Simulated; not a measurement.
# Quick settings and what they miss: TiH₂ (P1, 3 atoms in the cell)

Self-consistent single point.

```yaml
crystal:
  lattice:
    - [-1.60096, 1.60096, 2.08392]
    - [1.60096, -1.60096, 2.08392]
    - [1.60096, 1.60096, -2.08392]
  atoms:
    - { symbol: Ti, position: [0.98101, 0.00336, 0.99593] }
    - { symbol: H, position: [0.20905, 0.71655, 0.47538] }
    - { symbol: H, position: [0.80995, 0.28009, 0.52869] }
```

Method: PBEsol, PAW files made with PBE (plane waves).

Base settings: basis.ecutwfc = 420 eV; kpoints.mp_grid.grid = 13 13 14; hamiltonian.xc = pbesol; hamiltonian.pseudopotentials = {kind: paw} (the program's default PAW files); scf.occupations.method = cold; scf.occupations.width = 0.272 eV.

Tight run (finer mesh or higher cutoff; not a proven limit): basis.ecutwfc: 420 eV → 590 eV; kpoints.mp_grid.grid: 13 13 14 → 18 18 19; scf.convergence.dr2_threshold: default (1e-07 eV) → 1e-09 eV. It gave Fermi level (on the code's own zero) 11.97 eV; pressure -2.07 GPa; largest force (vector length) 0.901 eV/Å.

Quick runs, as changes from the base:
- A: the base itself
- B: basis.ecutwfc: 420 eV → 250 eV; kpoints.mp_grid.grid: 13 13 14 → 6 6 6; scf.occupations.width: 0.272 eV → 0.5 eV
- C: basis.ecutwfc: 420 eV → 335 eV; kpoints.mp_grid.grid: 13 13 14 → 2 2 2; scf.occupations.width: 0.272 eV → 0.5 eV
- D: basis.ecutwfc: 420 eV → 210 eV; kpoints.mp_grid.grid: 13 13 14 → 2 2 2; scf.convergence.dr2_threshold: default (1e-07 eV) → 0.001 eV
- E: kpoints.mp_grid.grid: 13 13 14 → 4 4 4; hamiltonian.xc: pbesol → lda [LDA (PW92)]
- F: basis.ecutwfc: 420 eV → 250 eV; kpoints.mp_grid.grid: 13 13 14 → 1 1 1; kpoints.mp_grid.shift: default → 0.5 0.5 0.5

Energies are extrapolated to zero smearing width, which holds to low order in the width alone.

Dashes: energy of E, another energy zero.

† marks runs with another functional, U, potentials or spin treatment: their distance from the tight run is not a convergence error alone.

The count of work is k-points × plane waves × bands × iterations; it is no time. 

Pressures in the table are the program's without its Pulay estimate, at a fixed set of plane waves; the tight run's value above holds the estimate.

The starting cell comes from a database of computed structures (which also holds hypothetical and non-ambient phases and stackings), without a prior relaxation at this level. Its atoms were displaced at random from the sites of space group no. 139. Spin polarisation is off.

| run | energy less tight (meV/atom) | pressure less tight (GPa) | largest miss in a force vector (eV/Å) | count of work / tight |
|---|---|---|---|---|
| A | 1.7 | -0.13 | 0.001 | 0.20 |
| B | 217.9 | -30.70 | 0.062 | 0.0079 |
| C | 86.6 | 6.16 | 1.063 | 0.0010 |
| D | 830.3 | -79.22 | 0.937 | 0.00038 |
| E† | – | -3.82 | 0.078 | 0.0061 |
| F | -198.6 | -42.60 | 0.796 | 7.1e-5 |

Among the runs at the tight run's level, the energy misses run from 1.7 to 830.3 meV/atom.

Keys are those of the program.
